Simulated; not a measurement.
Starting structure for Cu on the 1x1 (10-10) surface of wurtzite GaN (cut with top plane Ga + N), one in a 1x1 cell, started at the site 'top N'.

Host crystal: wurtzite GaN, with a band gap (PBE, scalar-relativistic without spin-orbit coupling).

```
CELL_PARAMETERS angstrom
      3.21848     0.00000     0.00000
      0.00000     5.24310     0.00000
      0.00000     0.00000    28.50000
ATOMIC_POSITIONS crystal
  Ga 0.50000 0.02811 0.34683
  N  0.50000 0.37330 0.33765
  Ga 0.00000 0.49269 0.36591
  N  0.00000 0.86834 0.36879
  Ga 0.00000 0.00004 0.43656
  N  0.00000 0.37432 0.43473
  Ga 0.50000 0.49484 0.46645
  N  0.50000 0.87236 0.46737
  Ga 0.50000 0.99484 0.53355
  N  0.50000 0.37236 0.53263
  Ga 0.00000 0.50004 0.56344
  N  0.00000 0.87432 0.56527
  Ga 0.00000 0.99269 0.63409
  N  0.00000 0.36834 0.63121
  Ga 0.50000 0.52811 0.65317
  N  0.50000 0.87330 0.66235
  Cu 0.50000 0.87330 0.73533
```

Computed with PBE (plane waves to 420 eV, PAW).

Set-up: 17 atoms, 9.3 Å thick at the start under the adsorbate (thin: gaps and levels are the slab's own); mesh 6x4x1; 0.01 eV smearing; dipole correction on; 8 atoms held, the rest relaxed; symmetry of the start imposed; spin-polarised, no spin-orbit, no U, no dispersion correction. Held atoms (counted from 1): 1, 2, 3, 4, 5, 6, 7, 8.

Q: Which atoms move most when this structure relaxes, how far, and what energy is gained?

A: the energy falls by 0.35 eV. The run ends with a moment of 0.0 μB a cell. At the end it is bonded to Ga + N. In PBE it is, or lies within 0.03 eV of, the lowest of the starts that converged. Moves over a fifth of the largest (Å, atoms counted from 1):

| atom | Δx | Δy | Δz |
|---|---|---|---|
| Cu17 | 0.00 | -0.51 | -0.22 |
| Ga15 | 0.00 | -0.14 | 0.18 |

Path of the relaxation:

```json
[
 {"step": "1", "E − E_final (eV)": "0.350"},
 {"step": "2", "E − E_final (eV)": "0.220"},
 {"step": "3", "E − E_final (eV)": "0.060"},
 {"step": "4", "E − E_final (eV)": "0.033"},
 {"step": "5", "E − E_final (eV)": "0.007"},
 {"step": "6", "E − E_final (eV)": "0.000"},
 {"step": "7", "E − E_final (eV)": "0.000"}
]
```
